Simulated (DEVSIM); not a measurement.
Structure: TiN/AlN/SiO2/n-Si capacitor, at 300 K.

| layer (left to right) | material | thickness (nm) | Nd (cm⁻³) |
|---|---|---|---|
| 1 | AlN | 5.30 | - |
| 2 | SiO2 | 1.50 | - |
| 3 | Si | 17000 | 1.1e15 |

Metal gate on the left, work function 4.7 eV. Fixed charge at the semiconductor interface 1.8e12 cm⁻² (in units of +e); interface traps 5e12 cm⁻² eV⁻¹, uniform in energy, neutral level at 0.3 of the gap above the valence band.

Constants are typed, rounded textbook-type inputs, not results; the design itself was drawn at random and stands for no fabricated device. Values at 300 K.

```tsv
parameter	AlN	SiO2	Si
gap (eV)	6.1	9	1.124
affinity (eV)	1.9	0.9	4.05
permittivity	8.5	3.9	11.7
Nc (cm⁻³)	-	-	2.86e19
Nv (cm⁻³)	-	-	3.1e19
```

DEVSIM, 1D Poisson equation in equilibrium, Boltzmann statistics, complete ionisation; no quantum confinement or tunnelling. Metal contacts follow the ideal Schottky-Mott rule: no Fermi-level pinning, no interface dipoles.

The substrate doping was swept, all else fixed.

```csv
substrate doping (cm^-3),flat-band voltage (V)
5.5e13,0.39
1.1e14,0.42
2.2e14,0.46
5.5e14,0.50
1.1e15,0.54
2.2e15,0.57
```

From the first row to the last the flat-band voltage goes from 0.39 to 0.57.
